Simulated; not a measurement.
Consider a 32-atom cell of (Al,Ga)As started in the zinc blende structure, site fractions Al 0.750, Ga 0.250, short-range order -0.06 in the first shell of the mixed sites (0 is random, a negative value favours unlike neighbours), space group P1 at the end. Its start:

```xyz
32
Lattice="-5.7353 5.7353 5.7353 5.7353 -5.7353 5.7353 5.7354 5.7354 -5.7353" Properties=species:S:1:pos:R:3 pbc="T T T"
Al     5.7355     2.8679    -2.8679
Al     5.7352    -0.0002    -0.0002
Al     5.7358    -2.8671     2.8675
Al     2.8673     5.7356    -2.8685
Ga    -0.0003    -0.0002     0.0005
Al     2.8679     2.8684    -0.0009
Al     2.8678    -0.0009     2.8684
Al     5.7349     2.8670     2.8674
Ga     2.8673    -2.8677     5.7355
Al     0.0008     5.7355    -0.0007
Ga    -0.0002     2.8679     2.8679
Al     2.8669     5.7346     2.8673
Al     0.0008    -0.0003     5.7361
Al     2.8677     2.8678     5.7351
Al    -2.8678     5.7358     2.8683
Ga    -2.8677     2.8677     5.7357
As     1.4304    -1.4298     4.2973
As     7.1668     1.4308     1.4378
As     1.4335     4.3012    -1.4331
As    -1.4336     1.4273     4.3003
As     1.4397     1.4335     1.4335
As     4.3016     4.3017     1.4339
As     4.3016     1.4339     4.3016
As    -4.3011     4.3018     4.2942
As    -1.4337     4.3075     1.4344
As     1.4304     7.1657     1.4374
As     1.4374     4.3052     4.3051
As     4.3019    -4.3015     4.2949
As     1.4334     1.4333     7.1692
As     4.2985     4.2989    -4.2982
As     4.3010     1.4332    -1.4337
As     4.3044    -1.4306     1.4371
```

The mixing enthalpy is taken against the end members in the zinc blende type, relaxed in the same cell and mesh.

Level of theory: PBE (plane waves to 420 eV, PAW). Scalar-relativistic, without spin–orbit coupling; PBE gaps are too small against experiment. Its k-point mesh 3×3×3, Fermi–Dirac width 0.01 eV.

```
end member  weight  volume per atom (Å³)  PBE gap (eV)
----------  ------  --------------------  ------------
AlAs         0.750                 23.52          1.51
GaAs         0.250                 23.70          0.16
```

Question: Predict the alloy's mixing enthalpy and gap.

Answer: The mixing enthalpy per site of the mixed sublattice comes out as 5 meV. The PBE gap over the mesh and listed points off it is 1.30 eV.
